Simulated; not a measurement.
Mg2Ge (Fm-3m): electron mass 0.267 mₑ, hole mass 0.447 mₑ, dielectric constants ε∞ = 16.9 and ε₀ = 24.9, effective LO phonon energy 31 meV (band masses from the program with r2SCAN with spin-orbit coupling, rigid bands, cell and atoms relaxed with r2SCAN; dielectric constants and zone-centre modes from PBE on its own relaxed cell).

### Question
Estimate a shallow donor's binding energy, its radius and the Mott density in the hydrogenic model.

### Answer
E_d = 13.606 eV × m/ε₀² = 5.86 meV and a = 0.0529 nm × ε₀/m = 4.94 nm; n^(1/3) a = 0.26 gives 1.5e17 cm⁻³. The orbit spans many cells, so the model is sensible.

### Question
Bracket the exciton binding energy.

### Answer
The reduced mass is 0.167 mₑ, which gives 3.67 meV with ε₀ and 7.96 meV with ε∞. Both lie under the phonon energy, so the ions follow and the static value is the better guide.

Isotropic masses (harmonic means over directions) and a parabolic band; the masses carry the functional's gap error.
